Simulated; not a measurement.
# Effect of isotropic strain −1.14 % on Mg2Ge

The reference is Mg2Ge in the anti-fluorite structure (space group Fm-3m, No. 225; a = 6.364 Å).

Modification: an isotropic linear strain of −1.14 %; the atoms relax in the strained cell.

All numbers come from PBEsol (plane waves to 420 eV, PAW, no spin-orbit coupling). Γ-centred 13×13×13 mesh, Fermi–Dirac width 0.05 eV.

| quantity | base | changed | shift |
|---|---|---|---|
| space group | Fm-3m (No. 225) | Fm-3m (No. 225) | – |
| shortest interatomic distance | 2.756 Å | 2.724 Å | -0.0314 Å |
| energy relative to the base (free energy F) | 0 meV/atom | +4.3 meV/atom | +4.3 meV/atom |
| pressure | 0.00 GPa | 1.94 GPa | +1.94 GPa |
| band gap (indirect, Γ to X; the smearing width is comparable to it, and the Fermi level lies just above the conduction-band edge in both cells) | 0.08 eV | 0.05 eV | -0.03 eV |

Final structure:

```yaml
crystal:
  lattice:
    - [0.00000, 3.14594, 3.14594]
    - [3.14594, 0.00000, 3.14594]
    - [3.14594, 3.14594, 0.00000]
  atoms:
    - { symbol: Ge, position: [0.00000, 0.00000, 0.00000] }
    - { symbol: Mg, position: [0.25000, 0.25000, 0.25000] }
    - { symbol: Mg, position: [0.75000, 0.75000, 0.75000] }
```

Stability against distortions was not tested. A zero or small gap of Mg2Ge can be the functional's error rather than a property of the material.

The program is a code for electronic structure.
